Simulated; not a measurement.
Consider the following.

```xyz
2
Lattice="0.0775 2.5696 2.5696 2.5696 0.0775 2.5696 2.5696 2.5696 0.0775" Properties=species:S:1:pos:R:3 pbc="T T T"
Sr     0.0000     0.0000     0.0000
O      2.6084     2.6084     2.6084
```

All values below come from r2SCAN, rigid bands (plane waves, PAW, scalar-relativistic). Condition of this run: biaxial stress in (111) of 5.4 GPa (compression positive) (the target of the relaxation). Geometry: cell and atoms relaxed with PBEsol, then loaded as said.

Q: Predict the conductivity mass (n e² τ/σ) of dilute electrons at 300 K, with σ averaged over directions.

A: 0.51 mₑ.

Q: What conductivity effective mass do dilute holes have at 300 K, again with σ averaged over directions?

A: 1.48 mₑ.

Q: And the band gap?

A: 3.72 eV at this level; semilocal functionals usually fall short of the measured gap.

Rigid bands, one relaxation time for all states, no polarons. Spin-orbit coupling is left out; where it splits the top of the valence band it changes the hole mass and lowers the gap by about a third of the splitting. Geometry: cell and atoms relaxed with PBEsol.
